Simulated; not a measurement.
Take TaN in the rock salt structure (space group Fm-3m, No. 225; a = 4.4170 Å) as the base. Axes: x, y, z lie along the cube axes.

Method: Kohn–Sham DFT with the PBE functional, run with PAW and 420 eV plane waves, scalar-relativistic without spin-orbit coupling.

Strains are applied to the cell and any free atomic positions relax; under biaxial strain the out-of-plane vector relaxes too.

One change was made to it. Results:

```tsv
quantity	base	after
energy relative to the base (free energy F)	0 meV/atom	+7.3 meV/atom
pressure (mean of the normal stresses, compression positive)	0.0 GPa	6.5 GPa
shortest interatomic distance	2.209 Å	2.178 Å
```

Which of these changes matches the shifts?
A) isotropic strain −1.62 %
B) strain tensor (xx, yy, zz, yz, xz, xy) = (−1.38, +0.35, −0.80, −0.49, −0.30, +0.13) %
C) biaxial strain +0.89 %, plane normal [110], relaxed out of plane

B, strain tensor (xx, yy, zz, yz, xz, xy) = (−1.38, +0.35, −0.80, −0.49, −0.30, +0.13) %. For comparison, the energy relative to the base in the other runs: biaxial strain +0.89 %, plane normal [110], relaxed out of plane gives +2.5 meV/atom; isotropic strain −1.62 % gives +28 meV/atom.

A biaxial case was relaxed in a doubled cell and then solved in the primitive one. Without a gap, meshes like the base's 18×18×18 leave anisotropic stresses uncertain by several tenths of a GPa, and small strain energies with them. No phonon test of stability was made. All final runs are without spin polarisation. This is not the structure that TaN has at room temperature and ambient pressure.
